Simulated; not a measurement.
CsPbBr3, response to strain

Take CsPbBr3 in the cubic perovskite structure (space group Pm-3m, No. 221; a = 5.872 Å) as the base. Axes: x, y, z lie along the cube axes.

Strains are applied to the cell and any free atomic positions relax; under biaxial strain the out-of-plane vector relaxes too.

Computed with PBEsol (PAW, no spin-orbit coupling).

Notes on the quantities. in-plane stress: mean in-plane stress (compression positive).

```csv
change,in-plane stress,hole mass,band gap
base,–,0.13 mₑ (at R),1.43 eV
"biaxial strain +0.50 %, plane normal [111], relaxed out of plane",-0.1 GPa,0.13 mₑ (at R),1.42 eV
"biaxial strain +1.00 %, plane normal [111], relaxed out of plane",(withheld),–,(withheld)
"biaxial strain +1.50 %, plane normal [111], relaxed out of plane",-0.3 GPa,"0.14 mₑ out of plane, 0.14 mₑ in plane (at R)",1.39 eV
"biaxial strain +2.00 %, plane normal [111], relaxed out of plane",-0.4 GPa,"0.15 mₑ out of plane, 0.14 mₑ in plane (at R)",1.39 eV
"biaxial strain +2.50 %, plane normal [111], relaxed out of plane",-0.5 GPa,"0.15 mₑ out of plane, 0.14 mₑ in plane (at R)",1.38 eV
```

Fill in the withheld entries from the trend.


- biaxial strain +1.00 %, plane normal [111], relaxed out of plane, in-plane stress: -0.2 GPa
- biaxial strain +1.00 %, plane normal [111], relaxed out of plane, band gap: 1.41 eV

Spin-orbit coupling, missing from the scalar runs, can matter with Pb. Effective masses come from finite differences of ±0.01 Å⁻¹. Whether these cells are dynamically stable was not tested. Many cubic perovskites are stable only at high temperature; tilts and polar distortions were not tested. This is not the structure that CsPbBr3 has at room temperature and ambient pressure.
